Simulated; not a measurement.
W on the Mo site in bcc Mo. Method: PBE, PAW (plane waves to 420 eV).

Input file:

Input:
```yaml
crystal:
  lattice:
    - [9.48245337, 0.0, 0.0]
    - [0.0, 9.48245337, 0.0]
    - [0.0, 0.0, 9.48245337]
  atoms:
    - { symbol: W, position: [0.0, 0.0, 0.0] }
    - { symbol: Mo, position: [0.1667966128, 0.1667966128, 0.1667966128] }
    - { symbol: Mo, position: [0.0, 0.0, 0.3333284792] }
    - { symbol: Mo, position: [0.1666618838, 0.1666618838, 0.5] }
    - { symbol: Mo, position: [0.0, 0.0, 0.6666715208] }
    - { symbol: Mo, position: [0.1667966128, 0.1667966128, 0.8332033872] }
    - { symbol: Mo, position: [0.0, 0.3333284792, 0.0] }
    - { symbol: Mo, position: [0.1666618838, 0.5, 0.1666618838] }
    - { symbol: Mo, position: [0.0, 0.3334409164, 0.3334409164] }
    - { symbol: Mo, position: [0.1667352625, 0.5, 0.5] }
    - { symbol: Mo, position: [0.0, 0.3334409164, 0.6665590836] }
    - { symbol: Mo, position: [0.1666618838, 0.5, 0.8333381162] }
    - { symbol: Mo, position: [0.0, 0.6666715208, 0.0] }
    - { symbol: Mo, position: [0.1667966128, 0.8332033872, 0.1667966128] }
    - { symbol: Mo, position: [0.0, 0.6665590836, 0.3334409164] }
    - { symbol: Mo, position: [0.1666618838, 0.8333381162, 0.5] }
    - { symbol: Mo, position: [0.0, 0.6665590836, 0.6665590836] }
    - { symbol: Mo, position: [0.1667966128, 0.8332033872, 0.8332033872] }
    - { symbol: Mo, position: [0.3333284792, 0.0, 0.0] }
    - { symbol: Mo, position: [0.5, 0.1666618838, 0.1666618838] }
    - { symbol: Mo, position: [0.3334409164, 0.0, 0.3334409164] }
    - { symbol: Mo, position: [0.5, 0.1667352625, 0.5] }
    - { symbol: Mo, position: [0.3334409164, 0.0, 0.6665590836] }
    - { symbol: Mo, position: [0.5, 0.1666618838, 0.8333381162] }
    - { symbol: Mo, position: [0.3334409164, 0.3334409164, 0.0] }
    - { symbol: Mo, position: [0.5, 0.5, 0.1667352625] }
    - { symbol: Mo, position: [0.3333657508, 0.3333657508, 0.3333657508] }
    - { symbol: Mo, position: [0.5, 0.5, 0.5] }
    - { symbol: Mo, position: [0.3333657508, 0.3333657508, 0.6666342492] }
    - { symbol: Mo, position: [0.5, 0.5, 0.8332647375] }
    - { symbol: Mo, position: [0.3334409164, 0.6665590836, 0.0] }
    - { symbol: Mo, position: [0.5, 0.8333381162, 0.1666618838] }
    - { symbol: Mo, position: [0.3333657508, 0.6666342492, 0.3333657508] }
    - { symbol: Mo, position: [0.5, 0.8332647375, 0.5] }
    - { symbol: Mo, position: [0.3333657508, 0.6666342492, 0.6666342492] }
    - { symbol: Mo, position: [0.5, 0.8333381162, 0.8333381162] }
    - { symbol: Mo, position: [0.6666715208, 0.0, 0.0] }
    - { symbol: Mo, position: [0.8332033872, 0.1667966128, 0.1667966128] }
    - { symbol: Mo, position: [0.6665590836, 0.0, 0.3334409164] }
    - { symbol: Mo, position: [0.8333381162, 0.1666618838, 0.5] }
    - { symbol: Mo, position: [0.6665590836, 0.0, 0.6665590836] }
    - { symbol: Mo, position: [0.8332033872, 0.1667966128, 0.8332033872] }
    - { symbol: Mo, position: [0.6665590836, 0.3334409164, 0.0] }
    - { symbol: Mo, position: [0.8333381162, 0.5, 0.1666618838] }
    - { symbol: Mo, position: [0.6666342492, 0.3333657508, 0.3333657508] }
    - { symbol: Mo, position: [0.8332647375, 0.5, 0.5] }
    - { symbol: Mo, position: [0.6666342492, 0.3333657508, 0.6666342492] }
    - { symbol: Mo, position: [0.8333381162, 0.5, 0.8333381162] }
    - { symbol: Mo, position: [0.6665590836, 0.6665590836, 0.0] }
    - { symbol: Mo, position: [0.8332033872, 0.8332033872, 0.1667966128] }
    - { symbol: Mo, position: [0.6666342492, 0.6666342492, 0.3333657508] }
    - { symbol: Mo, position: [0.8333381162, 0.8333381162, 0.5] }
    - { symbol: Mo, position: [0.6666342492, 0.6666342492, 0.6666342492] }
    - { symbol: Mo, position: [0.8332033872, 0.8332033872, 0.8332033872] }
  host:
    repeats: [3, 3, 3]
    atoms:
      - { symbol: Mo, position: [0.0, 0.0, 0.0] }
      - { symbol: Mo, position: [0.5, 0.5, 0.5] }
basis:
  ecutwfc: 420
  ecutrho_ratio: 4
  xc_grid: 2
kpoints:
  mp_grid: { grid: [4, 4, 4], shift: [0.5, 0.5, 0.5] }
hamiltonian:
  xc: pbe
  dispersion: none
  pseudopotentials: { kind: paw }
scf:
  n_extra_bands: 85
  occupations: { method: fermi_dirac, width: 0.05 }
checkpoint:
  read: qp0m0.run
  write: qp0m0.mesh.run
  write_every: 1000
  write_wavefunctions: false
output:
  forces: true
  eigenvalues: true
  eigenstates:
    kpoints:
      - [0.0, 0.0, 0.0]
    e_range: [-1.0, 1.0]
    localisation: true
```

Log, shortened and rounded:

```
WARN dft: RAYON_NUM_THREADS=8 ignored (pool sized by the plan → 8); use --threads N
Pseudopotentials: kind: paw
Pseudopotential: W, paw, valence charge 14
Pseudopotential: Mo, paw, valence charge 14
Functional definition: PBE
Crystal: 54 atoms, lattice volume = 852.633 Å³
Basis set: ecut = 420 eV, 16831 PW (Γ), exchange–correlation on 128×128×128 points (8 copies of the dense FFT grid, shifted against one another)
Bands: 463, of which v1, the nominal top of the filled ones, is band 378 counted from 1 (377 counted from 0)
Symmetry: 48 space group operations
Space group: Pm-3m (ITA 221), of the structure as read, at distance tolerance 9.5e-5 Å
k-points: 4 of 64
Initial density: read from a saved state, or passed on in memory by an earlier SCF of this step, an earlier step, the calling program or the single point that …
Stability of the state it starts from, as read at its close in the unpolarized treatment …
Initial wavefunctions: pseudopotential atomic-orbital guess
Eigensolver: davidson
Functional: x = pbe(κ = 0.804, μ = 0.219515), c = pbe(β = 0.066725)
iter 1 solved again at ethr=4.82e-10 eV; its pass at ethr=3.10e-3 eV (dr2=3.64e-6 eV) is discarded
SCF iter   1: F=—  HF=-273054.034300 eV  |F-HF|=—  |Δ(HF+E_count)|=         —  Δρ=6.17e-7  dr2=2.00e-9  ethr=4.82e-10  ⟨swp⟩=4.2  Hψ=13122  notcnv=0
all-band conjugate gradients solve this SCF's bands
preconditioner: auto → Kerker (q_TF=auto, 2.674 Å⁻¹)
SCF iter   2: F=-273054.034291 eV  HF=-273054.034291 eV  |F-HF|=5.82e-11  |Δ(HF+E_count)|=   9.08e-6  Δρ=3.81e-7  dr2=8.47e-10  ethr=1.00e-12  ⟨swp⟩=5.2  Hψ=5564  notcnv=0
SCF 1 converged in 2 iterations: F = -273054.034291 eV  dr2 = 8.47e-10
NSCF: frozen V_eff on 1 k-points
SCF converged after 2 iterations
Free energy (F): -273054.034291 eV
Harris-Foulkes:  -273054.034291 eV  (|F-HF|=5.82e-11)
Internal energy: -273053.721918 eV  (E = F + TS)
E sigma→0 (E₀):  -273053.878104 eV
Entropy (-TS):   -0.312373 eV (-5.785 meV/atom)
Fermi energy:    20.836612 eV
--- Per-component energies (eV) ---
  E_band       = -3163.501069
  E_kinetic    = 23801.928671
  E_local      = -42517.345722  (includes V_loc(G=0)·N_el)
  E_nonlocal   = 7554.282278
  E_hartree    = 14060.580645
  E_xc         = -9991.966510
  E_vxc        = -12376.428701  (∫ρ·V_xc dr)
  E_paw        = -178224.388314  (= ΣΔE_a)
  E_vpaw       = -7747.100947  (= ΣTr[D̂ρ^β])
  E_aug_tail   = 0.002169  (compensation charges beyond the density's cutoff)
  E_ewald      = -87736.815134
  E_smearing   = -0.312373  (= −TS)
  E_closure    = 0.000000  (closes the sum)
  Σ components = -273054.034291   (vs F -273054.034291, Δ=0.00e0)
  [band-id]    e_kinetic+e_local+e_nonlocal+2·e_hartree+e_vxc+e_vpaw+e_augmentation_tail = -3163.500962   (vs E_band -3163.501069, Δ=1.06e-4)
--- Forces (eV/Å), atoms counted from 1 ---
  atom   1  W      0.00000000    -0.00000000     0.00000000
  atom   2  Mo     0.00077861     0.00077861     0.00077861
  atom   3  Mo    -0.00000000     0.00000000     0.00266844
  atom   4  Mo    -0.00083482    -0.00083482    -0.00000000
  atom   5  Mo     0.00000000     0.00000000    -0.00266844
  atom   6  Mo     0.00077861     0.00077861    -0.00077861
  atom   7  Mo     0.00000000     0.00266844     0.00000000
  atom   8  Mo    -0.00083482     0.00000000    -0.00083482
  atom   9  Mo     0.00000000     0.00022562     0.00022562
  atom  10  Mo    -0.00276581    -0.00000000     0.00000000
  atom  11  Mo     0.00000000     0.00022562    -0.00022562
  atom  12  Mo    -0.00083482     0.00000000     0.00083482
  atom  13  Mo    -0.00000000    -0.00266844     0.00000000
  atom  14  Mo     0.00077861    -0.00077861     0.00077861
  atom  15  Mo    -0.00000000    -0.00022562     0.00022562
  atom  16  Mo    -0.00083482     0.00083482     0.00000000
  atom  17  Mo    -0.00000000    -0.00022562    -0.00022562
  atom  18  Mo     0.00077861    -0.00077861    -0.00077861
  atom  19  Mo     0.00266844    -0.00000000     0.00000000
  atom  20  Mo    -0.00000000    -0.00083482    -0.00083482
  atom  21  Mo     0.00022562    -0.00000000     0.00022562
  atom  22  Mo     0.00000000    -0.00276581     0.00000000
  atom  23  Mo     0.00022562    -0.00000000    -0.00022562
  atom  24  Mo    -0.00000000    -0.00083482     0.00083482
  atom  25  Mo     0.00022562     0.00022562     0.00000000
  atom  26  Mo     0.00000000     0.00000000    -0.00276581
  atom  27  Mo    -0.00131477    -0.00131477    -0.00131477
  atom  28  Mo     0.00000000     0.00000000     0.00000000
  atom  29  Mo    -0.00131477    -0.00131477     0.00131477
  atom  30  Mo     0.00000000     0.00000000     0.00276581
  atom  31  Mo     0.00022562    -0.00022562     0.00000000
  atom  32  Mo     0.00000000     0.00083482    -0.00083482
  atom  33  Mo    -0.00131477     0.00131477    -0.00131477
  atom  34  Mo    -0.00000000     0.00276581     0.00000000
  atom  35  Mo    -0.00131477     0.00131477     0.00131477
  atom  36  Mo     0.00000000     0.00083482     0.00083482
  atom  37  Mo    -0.00266844     0.00000000     0.00000000
  atom  38  Mo    -0.00077861     0.00077861     0.00077861
  atom  39  Mo    -0.00022562     0.00000000     0.00022562
  atom  40  Mo     0.00083482    -0.00083482     0.00000000
  atom  41  Mo    -0.00022562     0.00000000    -0.00022562
  atom  42  Mo    -0.00077861     0.00077861    -0.00077861
  atom  43  Mo    -0.00022562     0.00022562     0.00000000
  atom  44  Mo     0.00083482    -0.00000000    -0.00083482
  atom  45  Mo     0.00131477    -0.00131477    -0.00131477
  atom  46  Mo     0.00276581     0.00000000     0.00000000
  atom  47  Mo     0.00131477    -0.00131477     0.00131477
  atom  48  Mo     0.00083482    -0.00000000     0.00083482
  atom  49  Mo    -0.00022562    -0.00022562     0.00000000
  atom  50  Mo    -0.00077861    -0.00077861     0.00077861
  atom  51  Mo     0.00131477     0.00131477    -0.00131477
  atom  52  Mo     0.00083482     0.00083482    -0.00000000
  atom  53  Mo     0.00131477     0.00131477     0.00131477
  atom  54  Mo    -0.00077861    -0.00077861    -0.00077861
  max |Σ_I F_I| component: 6.29e-18 eV/Å
--- Band table (eV) ---
  k-point 0: bands = [bands 367 to 388 of 463] ["19.9478", "19.9561", "19.9561", "20.1326", "20.1373", "20.1373", "20.6148", "20.6261", "20.6261", "20.7154", "20.7205", "20.7205", "20.7484", "20.7862", "20.7862", "20.8501", "20.8501", "20.8606", "21.1338", "21.1338", "21.1411", "21.1671"]
  k-point 1: bands = [bands 367 to 388 of 463] ["19.9899", "20.1453", "20.1521", "20.1939", "20.2067", "20.2191", "20.2945", "20.6104", "20.6792", "20.6877", "20.7812", "20.7835", "20.7887", "20.7921", "21.0855", "21.1055", "21.1743", "21.1775", "21.1810", "21.1880", "21.2089", "21.2133"]
  k-point 2: bands = [bands 367 to 388 of 463] ["19.9919", "19.9976", "20.2648", "20.4474", "20.4521", "20.6593", "20.6726", "20.7179", "20.7231", "20.7263", "20.7317", "20.7353", "20.8830", "20.8940", "21.0754", "21.2976", "21.3075", "21.3456", "21.4290", "21.4427", "21.4677", "21.5595"]
  k-point 3: bands = [bands 367 to 388 of 463] ["20.5633", "20.5633", "20.6629", "20.6737", "20.6737", "20.6991", "20.9168", "20.9238", "20.9238", "21.0879", "21.0943", "21.0943", "21.2462", "21.2523", "21.2523", "21.2706", "21.2706", "21.2729", "21.4064", "21.4246", "21.4246", "21.4707"]
```
